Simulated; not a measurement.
Symmetric slabs, relaxed from ideal cuts in 1x1 cells, of crystals: surface energy (J/m²) by functional, in the program (plane waves, PAW). Relaxation kept the symmetry of each cut, so outer atoms that are equivalent, as on (10-10) and (11-20), stayed level and could not buckle, which could lower the energy. All structures are PBE's; the other columns are single points with references at the same level. No spin polarisation (which could lower the energy of faces with half-filled dangling bonds), spin-orbit coupling, Hubbard U or dispersion.

```
system                                                                    PBE   LDA  PBEsol  RPBE  r2SCAN
-----------------------------------------------------------------------  ----  ----  ------  ----  ------
hexagonal (lonsdaleite) Ge (10-11), ideal cut with outer spacing 1.43 Å  0.96  1.14    1.06  0.86    1.19
hexagonal (lonsdaleite) Ge (0001), ideal cut with outer spacing 0.84 Å   1.07  1.24       …  0.99    1.27
hexagonal (lonsdaleite) Si (11-20), ideal cut with outer spacing 1.93 Å  1.39  1.51    1.47  1.31    1.52
hexagonal (lonsdaleite) Ge (10-12), ideal cut with outer spacing 1.01 Å  1.09  1.35    1.25  0.97    1.35
hexagonal (lonsdaleite) Si (10-10), ideal cut with outer spacing 1.11 Å  1.22     …       …  1.15    1.34
hexagonal (lonsdaleite) Ge (11-20), ideal cut with outer spacing 2.03 Å  1.02  1.18    1.13  0.94    1.19
hexagonal (lonsdaleite) Ge (10-11), ideal cut with outer spacing 0.52 Å  1.05  1.28       …  0.94    1.29
hexagonal (lonsdaleite) Ge (10-10), ideal cut with outer spacing 1.17 Å  0.90  1.03    0.98  0.83    1.03
hexagonal (lonsdaleite) Si (0001), ideal cut with outer spacing 0.80 Å   1.62     …    1.70  1.55    1.82
hexagonal (lonsdaleite) Si (10-11), ideal cut with outer spacing 1.36 Å  1.45  1.55    1.50  1.37    1.65
hexagonal (lonsdaleite) Si (11-21), ideal cut with outer spacing 0.23 Å  1.63  1.78    1.71  1.54    1.86
hexagonal (lonsdaleite) Si (10-11), ideal cut with outer spacing 0.61 Å  1.49  1.64    1.58  1.41    1.71
```

Q: Complete the blanks.

A: 
- hexagonal (lonsdaleite) Ge (0001), ideal cut with outer spacing 0.84 Å, PBEsol: 1.18
- hexagonal (lonsdaleite) Si (10-10), ideal cut with outer spacing 1.11 Å, LDA: 1.32
- hexagonal (lonsdaleite) Si (10-10), ideal cut with outer spacing 1.11 Å, PBEsol: 1.29
- hexagonal (lonsdaleite) Ge (10-11), ideal cut with outer spacing 0.52 Å, PBEsol: 1.19
- hexagonal (lonsdaleite) Si (0001), ideal cut with outer spacing 0.80 Å, LDA: 1.74

The rows are a random draw from the class, without slabs that broke up. Mean shift from PBE over these rows: LDA 0.16 J/m² (from 0.10 to 0.26, 12 rows); PBEsol 0.10 J/m² (from 0.05 to 0.16, 12 rows); RPBE -0.09 J/m² (from -0.12 to -0.07, 12 rows); r2SCAN 0.20 J/m² (from 0.12 to 0.26, 12 rows).

The program is a quantum-chemistry and plane-wave code.
